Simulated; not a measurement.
The parent structure is Mo in the bcc (W type) structure (space group Im-3m, No. 229; a = 3.1612 Å; relaxed with 0.1 eV smearing). Axes: x, y, z lie along the cube axes.

Calculations: PBE/PAW, no SOC, earlier PAW set.

A first run, uniaxial strain ε_xx = +1.06 %, gives secant values C11 ≈ 440 GPa and C12 ≈ 150 GPa from its stress. A second run applies biaxial strain −2.89 %, plane normal [001], relaxed out of plane.

Problem. What does linear elasticity predict for −ε⊥/ε∥ in the second run, and what does the run give?

Solution. Linear elasticity: 2 C12/C11 = 0.68. The run gives 0.78; any difference comes from nonlinear terms at these strains and numerical noise.

Whether these cells are dynamically stable was not tested. The final runs are not spin-polarised.
